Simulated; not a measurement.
# Band edges of zincblende SiC (F-43m) under uniaxial stress along [001]

Cell and atoms are relaxed with r2SCAN to each stress (compression positive); bands and masses by r2SCAN with spin-orbit coupling, rigid bands (plane waves, PAW). Strains are changes of length against the unloaded cell.

```xyz
2
Lattice="0.0000 2.1782 2.1782 2.1782 0.0000 2.1782 2.1782 2.1782 0.0000" Properties=species:S:1:pos:R:3 pbc="T T T"
Si     1.0891     1.0891     1.0891
C      0.0000     0.0000     0.0000
```

```json
[
 {"stress (GPa)": "-2.00", "strain [001] (%)": "0.57", "strain [100] (%)": "-0.14", "gap (eV)": "1.673", "mₑ* [001]": "0.24", "mₑ* [100]": "0.34", "mₕ* [001]": "0.72", "mₕ* [100]": "0.65"},
 {"stress (GPa)": "-1.00", "strain [001] (%)": "0.29", "strain [100] (%)": "-0.07", "gap (eV)": "1.692", "mₑ* [001]": "0.25", "mₑ* [100]": "0.32", "mₕ* [001]": "0.70", "mₕ* [100]": "0.67"},
 {"stress (GPa)": "0", "strain [001] (%)": "0", "strain [100] (%)": "0", "gap (eV)": "1.711", "mₑ* [001]": "0.30", "mₑ* [100]": "0.30", "mₕ* [001]": "0.68", "mₕ* [100]": "0.68"},
 {"stress (GPa)": "1.00", "strain [001] (%)": "-0.29", "strain [100] (%)": "0.07", "gap (eV)": "1.673", "mₑ* [001]": "0.40", "mₑ* [100]": "0.26", "mₕ* [001]": "0.67", "mₕ* [100]": "0.69"},
 {"stress (GPa)": "2.00", "strain [001] (%)": "-0.58", "strain [100] (%)": "0.14", "gap (eV)": "1.633", "mₑ* [001]": "0.52", "mₑ* [100]": "0.24", "mₕ* [001]": "0.67", "mₕ* [100]": "0.70"}
]
```

[001] is the direction of the load; [010] strains as [100]. Masses are conductivity masses at 300 K in electron masses.

### Question
From the two loads next to zero, find the Young modulus and the ratio of transverse to axial strain.

### Answer
Between -1.00 and 1.00 GPa the strain along [001] changes by -0.58 % and that along [100] by 0.14 %. The modulus is 2.00/0.0058 = 340 GPa and the ratio of the strains 0.24 (r2SCAN, atoms relaxed). Along [001] C₁₁ = E(1 − ν)/((1 + ν)(1 − 2ν)) and C₁₂ = C₁₁ν/(1 − ν), which gives C₁₁ ≈ 410 GPa and C₁₂ ≈ 130 GPa.

### Question
How fast does the gap move on either side of zero load?

### Answer
Under tension, (1.673 − 1.711) eV over -2.00 GPa = 19 meV/GPa, or about -6.7 eV per unit strain; under compression, (1.633 − 1.711) eV over 2.00 GPa = -39 meV/GPa, or about 13 eV per unit strain. The two slopes part by 58 meV/GPa; gaps are resolved to about 0.01 eV, which allows 10 meV/GPa, so they differ, even in sign: the gap has a turning point near zero load.

### Question
Take the carrier density and the relaxation time as fixed, so that ρ ∝ m*. What gauge factor (Δρ/ρ)/ε follows for current along [001] at the loads next to zero?

### Answer
electrons at -1.00 GPa: (0.25/0.30 − 1)/0.0029 ≈ -57; electrons at 1.00 GPa: (0.40/0.30 − 1)/-0.0029 ≈ -110. These are means over a finite load; the small-strain gauge factor differs, most where the load has already emptied the upper valleys or bands. Carriers and loads whose mass moves by under 12 % aren't resolved and aren't listed. The change of shape, which adds a term of order 1 to 2, and that of the scattering between valleys or bands are left out.

Masses are those of dilute carriers in rigid bands with one relaxation time, without polarons. Third decimals of gaps are kept for the arithmetic. Every relaxation keeps the zincblende phase (space group I-4m2 under this load), so a transition, a distortion that breaks the symmetry or fracture can't show.
